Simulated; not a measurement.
Consider Zn in the hcp (Mg type) structure (space group P6_3/mmc, No. 194; a = 2.623 Å, c = 5.189 Å). Axes: x lies along a and z along c of the hexagonal cell.

All numbers come from PBE, PAW, 420 eV (no spin-orbit coupling).

Perturbation: a free-standing slab of 2 layers (2 atoms) is cut normal to the z axis, with 15 Å of vacuum and the in-plane cell held at bulk.

Task: Estimate the effect on the excess energy per area of both faces and layer's space group.

Result: The excess energy per area of both faces (slab less bulk energy over the cell's area: twice a surface energy) amounts to 0.69 J/m² (uncertain by up to 0.05 J/m²); the layer's space group (with vacuum) amounts to P-3m1 (No. 164).

The excess energy carries the mismatch between the slab's and the bulk's meshes. Relaxations can't break the symmetry they start with, and stability was not tested.
